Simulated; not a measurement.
Consider TiB$_{2}$ (space group P6/mmm, No. 191; a = 3.032 Å, c = 3.224 Å; relaxed with 0.1 eV smearing). Axes: x lies along a and z along c of the hexagonal cell.

The values are results of PBE (PAW; 420 eV plane waves; no spin-orbit coupling), not measurements.

Before the change:

| Property | Result |
|---|---|
| Pressure | 0.0 GPa |
| Shortest interatomic distance | 3.308 bohr |

The change: biaxial strain +1.00 %, plane normal [001], relaxed out of plane (Cartesian); in-plane vectors clamped, the third vector and the atoms free.

Question: How does this affect the pressure?

Answer: The pressure (mean of the normal stresses, compression positive) goes from zero to -4.3 GPa.

Question: What does the calculation give for the out-of-plane strain after the change?

Answer: The out-of-plane strain comes out as -0.44 %.

No phonon test of stability was made. The final runs are not spin-polarised.
